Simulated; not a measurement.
## ZrSiO4: pressure series

Take ZrSiO4 (space group I4_1/amd, No. 141; a = 6.6232 Å, c = 5.9891 Å) as the base.

Cell and atoms are relaxed at each pressure.

Calculations: unnamed code, r2SCAN, PAW, cutoff 500 eV, spin-orbit coupling left out, earlier PAW set.

| change | gap character | band gap | lattice parameter a |
|---|---|---|---|
| base | indirect, Γ → P–N (33 % along) | 5.25 eV | 6.623 Å |
| pressure −1 GPa | indirect, Γ → P–N (33 % along) | 5.22 eV | 6.635 Å |
| pressure 4.2 GPa | indirect, Γ → P–N (33 % along) | 5.36 eV | 6.577 Å |
| pressure 9 GPa | indirect, Γ → P–N (33 % along) | 5.48 eV | ? |
| pressure 18 GPa | indirect, Γ → P–N (33 % along) | ? | 6.454 Å |
| pressure 60 GPa | indirect, N → P–N (25 % along) | 6.31 eV | 6.210 Å |

**Question.** Complete the table.

**Answer.** 
- pressure 9 GPa, lattice parameter a: 6.530 Å
- pressure 18 GPa, band gap: 5.68 eV

Load acts through the strain it causes; cell and atoms are relaxed under it. Stability against distortions was not tested. Competing high-pressure phases were not computed.
